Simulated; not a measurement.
A computed series for Fe4N: response to strain

Base system: Fe4N (space group Pm-3m, No. 221; ferromagnetic; a cell from a computed database, its experimental status unchecked).

```
CELL_PARAMETERS angstrom
      3.78564     0.00000     0.00000
      0.00000     3.78564     0.00000
      0.00000     0.00000     3.78564
ATOMIC_POSITIONS crystal
  Fe 0.00000 0.50000 0.50000
  Fe 0.50000 0.00000 0.50000
  Fe 0.50000 0.50000 0.00000
  Fe 0.00000 0.00000 0.00000
  N  0.50000 0.50000 0.50000
```

Cartesian axes are those of the cell as printed.

Strains are applied to the cell and any free atomic positions relax; under biaxial strain the out-of-plane vector relaxes too.

Calculations: PBE, PAW, 420 eV (no spin-orbit coupling).

Notes on the quantities. energy relative to the base: free energy F; pressure: mean of the normal stresses, compression positive.

| variant | largest site moment | energy relative to the base | pressure | volume per atom |
|---|---|---|---|---|
| base | 2.99 μB | 0 meV/atom | 0.0 GPa | 10.85 Å³ |
| biaxial strain −2.95 %, plane normal [001], relaxed out of plane | 2.97 μB | +17 meV/atom | 6.0 GPa | 10.50 Å³ |
| biaxial strain +2.42 %, plane normal [001], relaxed out of plane | 3.00 μB | +11 meV/atom | -4.5 GPa | 11.15 Å³ |
| uniaxial strain ε_xx = −3.04 % | 2.97 μB | +9.3 meV/atom | 5.3 GPa | 10.52 Å³ |
| uniaxial strain ε_zz = +2.81 % | 3.00 μB | +7.3 meV/atom | -4.8 GPa | 11.16 Å³ |

The magnetic state is the one reached from the starting moments; the real material's order can differ, and small cells can't hold many antiferromagnetic ones. Without a gap, meshes like the base's 12×12×12 leave anisotropic stresses uncertain by several tenths of a GPa, and small strain energies with them. Whether these cells are dynamically stable was not tested.
